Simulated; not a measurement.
Data:

```xyz
2
Lattice="0.0000 2.8168 2.8168 2.8168 0.0000 2.8168 2.8168 2.8168 0.0000" Properties=species:S:1:pos:R:3 pbc="T T T"
Se     4.2251     4.2251     4.2251
Zn     0.0000     0.0000     0.0000
```

No spin polarisation.

A single point on ZnS with a change (S → Se), its geometry relaxed with PBEsol.

All numbers come from plane-wave PAW DFT at the r2SCAN level (unnamed code 500 eV), no SOC. k-mesh 10×10×10 (Γ-centred); smearing 0.05 eV (Fermi–Dirac).

Question: What electron mass (principal values) does the calculation give?

Answer: 0.13 mₑ.

Question: What is the computed gap character?

Answer: Direct at Γ.

Question: Estimate the pressure.

Answer: 11.5 kbar.

Some levels are single points on a geometry relaxed with another level. Effective masses come from finite differences of ±0.01 Å⁻¹. One number stands for values within 4 % of each other. No symmetry-breaking start was tried, so stability is untested.
